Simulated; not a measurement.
The complex Mo vacancy + Os on the Mo site in bcc Mo (Os on a nearest-neighbour site of the vacancy, 2.74 Å away before relaxation) and its isolated parts, neutral cells.

Calculation: PBE, PAW (plane waves to 420 eV). Set-up: 54-site cell; 4×4×4 shifted k-points; finite-size errors of tenths of an eV; the relaxation kept the symmetry of the starting site.

```
defect             charge  E_f, elements as references (eV)
-----------------  ------  --------------------------------
Mo vacancy              0                              2.96
Os on the Mo site       0                              0.36
```

Task: Is the complex bound in this cell, and by how much?

Result: The complex has E_f = 3.11 eV: 2.96 + 0.36 − (3.11) = 0.21 eV, bound in this cell, though by an amount comparable to the finite-size errors.
